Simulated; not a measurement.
Rutile FeF2 was calculated with RPBE (PAW).

Numerical settings: plane-wave cutoff 520 eV, 12×12×16 k mesh (along the axes of the cell as run), Fermi–Dirac smearing 0.05 eV, spin-polarised with parallel moments, scalar-relativistic PAW data made under PBE.

Energies at three volumes about the minimum:

| V (Å³/atom) | E − E_lowest (meV/atom) |
|---|---|
| 12.993 | 1.37 |
| 13.259 | 0.00 |
| 13.524 | 1.31 |

Q: Fit a parabola by hand: where is the minimum, and what is the bulk modulus?

A: Slopes: (0.00 − 1.37)/(13.259 − 12.993) = -5.150 and (1.31 − 0.00)/(13.524 − 13.259) = 4.943 meV/Å³. Curvature E″ = 2 × (4.943 − (-5.150))/(13.524 − 12.993) = 38.015 meV/Å⁶. From the middle of the first interval, the slope vanishes at V0 = 13.1260 − (-5.150)/38.015 = 13.261 Å³/atom. B = V0 E″ = 13.261 × 38.015 meV/Å³ × 0.1602 GPa per meV/Å³ = 80.8 GPa. The full Birch–Murnaghan fit to all volumes gives V0 = 13.257 Å³/atom and B0 = 80.9 GPa.

Shape and atoms are relaxed at each volume.

Note: the magnetic order was assumed, not searched for or taken from measurement; the relaxation could not lower the start's symmetry, so the cell can be a saddle point above a distorted one; the volume lies 9 % above that of the published cell; without U or exact exchange, gaps and moments of open d shells tend to come out too small; the bulk modulus comes from volumes at which shape and atoms were relaxed.

The program is an electronic-structure code.
